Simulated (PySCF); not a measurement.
PySCF 2.14.0, BP86/def2-svp, df: Ti(O)(F)(NMe2) (C[N](C)[Ti](=[O])[F]), 12 atoms. The geometry is a generated start, not checked to be a minimum at this level.

- task = energy
- method = bp86
- basis = def2-svp
- two-electron scheme = density fitting
- mol.max_memory = 3000 MB
- mf.max_cycle = 100
- mf.init_guess = minao (default)
- mf.DIIS = CDIIS (default)
- mf.diis_space = 8 (default)
- mf.conv_tol = 1e-09 (default)
- mf.grids.level = 3 (default)
- basis functions = 131
- grid points = 150240

```xyz
12

Ti     1.2998    -1.1741     0.6733
O      2.3767    -0.0892     0.1853
F      1.0893    -1.0887     2.4254
N     -0.3174    -0.5676    -0.0878
C     -0.1960    -0.0785    -1.4600
C     -0.8377     0.5063     0.7628
H     -1.1804     0.2406    -1.8289
H      0.4969     0.7808    -1.5107
H      0.1783    -0.8814    -2.1067
H     -0.1024     1.3436     0.8292
H     -1.7762     0.8927     0.3483
H     -1.0309     0.1158     1.7699
```

Charge 0 and multiplicity 1 are set for this test and not shown to be the ground state.

One run each on 2 threads, 1 BLAS thread. Values of level_shift (Hartree) tried: 0 (default), 0.1, 0.3, 1.

Problem. Which value of level_shift (Hartree) needs the fewest Fock builds, and what happens away from it?

Solution. Fewest Fock builds: 0 (default) with 16. The count rises to 67 at 1. All converge to one solution.

```tsv
level_shift (Hartree)	Fock builds	end
0 (default)	16	same solution
0.1	22	same solution
0.3	43	same solution
1	67	same solution
```
